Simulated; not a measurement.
## How the smallest direct gap on the k points sampled of fluorite HfO2 (high-temperature phase) moves with the method

No measured value is used here.

```tsv
level (code)	value (eV)	cell (Å³/atom)
LDA+SOC	3.56	10.92
RPBE	3.89	10.92
r²SCAN+SOC	4.31	10.78
B3LYP (VWN-RPA form)	?	11.04
Hartree–Fock	13.91	11.00
```

Problem. Fill in the missing entries.

Solution. 
- B3LYP (VWN-RPA form), value (eV): 5.69

Computed values are for a static lattice. Levels without +SOC have no spin–orbit coupling; where heavier elements are present it shifts gaps, mostly down, and can invert bands.  LDA+SOC, RPBE, r²SCAN+SOC, B3LYP (VWN-RPA form), Hartree–Fock: symmetry holds this phase in the static calculation, where it need not be a minimum. Values are at the level's own relaxed cell; LDA+SOC at a fixed cell, not relaxed at this level and not confirmed as the measured one; RPBE at a fixed cell, not relaxed at this level and not confirmed as the measured one. Cutoffs and k meshes differ between the levels. The program's density-functional and Hartree–Fock values are scalar-relativistic unless marked +SOC, with PAW data made under PBE.
